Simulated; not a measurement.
A structure of Co-slab on MoS2 (a run towards one local minimum of the spacing) (MoS2 trigonal-prismatic (1H); layers strained to one cell; started ferromagnetic) off equilibrium:

```xyz
40
Lattice="6.3080 0.0000 0.0000 -3.1540 5.4629 0.0000 0.0000 0.0000 30.0050" Properties=species:S:1:pos:R:3 pbc="T T T"
S      1.5770     0.9105     9.0000
S      0.0000     3.6419     9.0000
S      4.7310     0.9105     9.0000
S      3.1540     3.6419     9.0000
Mo     0.0000     1.8209    10.5600
Mo    -1.5770     4.5524    10.5600
Mo     3.1540     1.8209    10.5600
Mo     1.5770     4.5524    10.5600
S      1.5770     0.9105    12.1200
S      0.0000     3.6419    12.1200
S      4.7310     0.9105    12.1200
S      3.1540     3.6419    12.1200
Co     2.7034     4.1622    15.0200
Co     5.4068     1.0405    15.0200
Co    -1.3517     3.3818    15.0200
Co     1.3517     0.2601    15.0200
Co     0.9011     2.6014    15.0200
Co     0.4506     4.9426    15.0200
Co     3.1540     1.8209    15.0200
Co     1.8023     5.2027    17.0150
Co     4.5057     2.0811    17.0150
Co    -2.2528     4.4223    17.0150
Co     0.4506     1.3007    17.0150
Co     0.0000     3.6419    17.0150
Co     2.7034     0.5203    17.0150
Co     2.2528     2.8615    17.0150
Co     2.7034     4.1622    19.0100
Co     5.4068     1.0405    19.0100
Co    -1.3517     3.3818    19.0100
Co     1.3517     0.2601    19.0100
Co     0.9011     2.6014    19.0100
Co     0.4506     4.9426    19.0100
Co     3.1540     1.8209    19.0100
Co     1.8023     5.2027    21.0050
Co     4.5057     2.0811    21.0050
Co    -2.2528     4.4223    21.0050
Co     0.4506     1.3007    21.0050
Co     0.0000     3.6419    21.0050
Co     2.7034     0.5203    21.0050
Co     2.2528     2.8615    21.0050
```
Starting moments (μB, in the order of the record's atoms S S S S Mo Mo Mo Mo S S S S Co Co Co Co Co Co Co Co Co Co Co Co Co Co Co Co Co Co Co Co Co Co Co Co Co Co Co Co): 0.0 0.0 0.0 0.0 0.0 0.0 0.0 0.0 0.0 0.0 0.0 0.0 1.7 1.7 1.7 1.7 1.7 1.7 1.7 1.7 1.7 1.7 1.7 1.7 1.7 1.7 1.7 1.7 1.7 1.7 1.7 1.7 1.7 1.7 1.7 1.7 1.7 1.7 1.7 1.7.

Method: PBE+D3(BJ) (plane waves to 420 eV, PAW). Scalar-relativistic, without spin–orbit coupling. Its k-point mesh 6×6×1, Fermi–Dirac width 0.05 eV. A dipole correction is on.

### Question
What forces act on the atoms (eV/Å, in the order given)?

### Answer
| atom | Fx | Fy | Fz |
|---|---|---|---|
| S1 | -0.002 | -0.004 | -0.162 |
| S2 | 0.000 | 0.000 | -0.164 |
| S3 | 0.005 | 0.001 | -0.162 |
| S4 | -0.003 | 0.004 | -0.162 |
| Mo5 | -0.001 | -0.008 | 0.014 |
| Mo6 | -0.006 | 0.005 | 0.014 |
| Mo7 | 0.000 | 0.000 | 0.104 |
| Mo8 | 0.008 | 0.003 | 0.014 |
| S9 | -0.061 | -0.101 | 0.570 |
| S10 | 0.000 | 0.000 | 0.520 |
| S11 | 0.118 | -0.003 | 0.570 |
| S12 | -0.057 | 0.104 | 0.570 |
| Co13 | 0.094 | -0.133 | -0.441 |
| Co14 | -0.163 | -0.015 | -0.441 |
| Co15 | 0.082 | -0.004 | -0.122 |
| Co16 | 0.069 | 0.148 | -0.441 |
| Co17 | -0.037 | 0.073 | -0.122 |
| Co18 | -0.045 | -0.069 | -0.122 |
| Co19 | 0.000 | 0.000 | -0.014 |
| Co20 | 0.012 | -0.016 | -0.609 |
| Co21 | 0.001 | 0.005 | -0.612 |
| Co22 | 0.008 | 0.018 | -0.609 |
| Co23 | -0.020 | -0.003 | -0.609 |
| Co24 | 0.000 | 0.000 | -0.628 |
| Co25 | 0.004 | -0.003 | -0.612 |
| Co26 | -0.005 | -0.002 | -0.612 |
| Co27 | 0.001 | 0.003 | 0.521 |
| Co28 | 0.002 | -0.003 | 0.521 |
| Co29 | -0.002 | -0.002 | 0.521 |
| Co30 | -0.003 | 0.000 | 0.521 |
| Co31 | 0.003 | -0.001 | 0.521 |
| Co32 | 0.000 | 0.003 | 0.521 |
| Co33 | 0.000 | 0.000 | 0.518 |
| Co34 | -0.002 | 0.000 | 0.087 |
| Co35 | 0.001 | 0.000 | 0.091 |
| Co36 | 0.001 | -0.002 | 0.087 |
| Co37 | 0.001 | 0.002 | 0.087 |
| Co38 | 0.000 | 0.000 | 0.088 |
| Co39 | -0.001 | -0.001 | 0.091 |
| Co40 | 0.000 | 0.001 | 0.091 |
